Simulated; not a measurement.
**Point defect H interstitial in metastable TaN (P-6m2)**

Level of theory: PBE, PAW (plane waves to 420 eV). Cell and caveats: 96-site cell; 4×4×3 shifted k-points; start: void with 3N nearest; no spin–orbit coupling; finite-size errors of tenths of an eV; the relaxation kept the symmetry of the starting site; relaxed from one start, so a lower configuration may exist; flagged in the runs: a host that isn't quite at rest in this cell.

Neighbours after relaxation, in Å: of the H atom: N 1.74, N 1.74, N 1.74.

Formation energies E_f are those of the neutral cell. Chemical conditions: N-rich (Δμ(H) = -0.084 eV, bounded by Ta3N5 (Cmcm), NH3 molecule; only phases computed here count, gases as isolated molecules at 0 K). Reference phases: H: H2 molecule in a box.

The name describes the start; the neighbours show where the added atom ended.

| charge | moment (μB) | largest move off a lattice site (Å) | E_f, N-rich (eV) |
|---|---|---|---|
| 0 | not spin-polarised | 0.04 | 2.88 |

Flagged in the runs: a host that isn't quite at rest in this cell.
